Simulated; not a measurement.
The starting structures come from a database of crystals and need not be the phases stable at ambient conditions.

By PBEsol, the system below comes out a metal.

Without scattering a metal conducts by its projected Fermi surface.

Given:

```xyz
2
Lattice="3.2884 0.0000 0.0000 0.0000 3.2884 0.0000 0.0000 0.0000 3.2884" Properties=species:S:1:pos:R:3 pbc="T T T"
Al     0.0000     0.0000     0.0000
Au     1.6442     1.6442     1.6442
```

Space group of this cell: Pm-3m, CsCl type. The cell is strained (all lengths scaled by 1.02); by PBEsol its mean pressure is -10.1 GPa.

The current flows along the normal of the first two printed cell vectors, the (001) plane of the conventional cell. No spin-orbit coupling; the value is a mean over 0.1 eV about the Fermi level.

Question: Estimate the ballistic conductance per area that the program with PBEsol returns for this system.

Answer: 0.96 × 10¹⁵ S/m² for both spins.
